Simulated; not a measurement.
Start from P (space group Cmce, No. 64; layered, stacked along the Cartesian y axis; relaxed with 0.1 eV smearing).

```
P
1.0
    1.66147    -5.09300     0.00000
    1.66147     5.09300     0.00000
    0.00000     0.00000     4.15785
P
4
Direct
  0.89346   0.10654   0.07150
  0.10654   0.89346   0.92850
  0.39346   0.60654   0.42850
  0.60654   0.39346   0.57150
```

Cartesian axes are those of the cell as printed.

The values are results of PBE-D3(BJ) (plane waves to 420 eV, PAW, no spin-orbit coupling), earlier PAW set, not measurements.

Strains are applied to the cell and any free atomic positions relax; under biaxial strain the out-of-plane vector relaxes too.

One change was made to it. Results:

| quantity | base | after |
|---|---|---|
| volume per atom | 17.59 Å³ | 17.47 Å³ |
| pressure (mean of the normal stresses, compression positive) | 0.0 GPa | 0.6 GPa |

Problem. Which of these changes matches the shifts?
A. uniaxial strain ε_zz = −4.81 %
B. biaxial strain −2.15 %, plane normal [001], relaxed out of plane
C. biaxial strain −0.73 %, plane normal [001], relaxed out of plane

Solution. C, biaxial strain −0.73 %, plane normal [001], relaxed out of plane. For comparison, the pressure in the other runs: uniaxial strain ε_zz = −4.81 % gives 1.4 GPa; biaxial strain −2.15 %, plane normal [001], relaxed out of plane gives 1.8 GPa.

No phonon test of stability was made.

The program is a quantum-chemistry and plane-wave code.
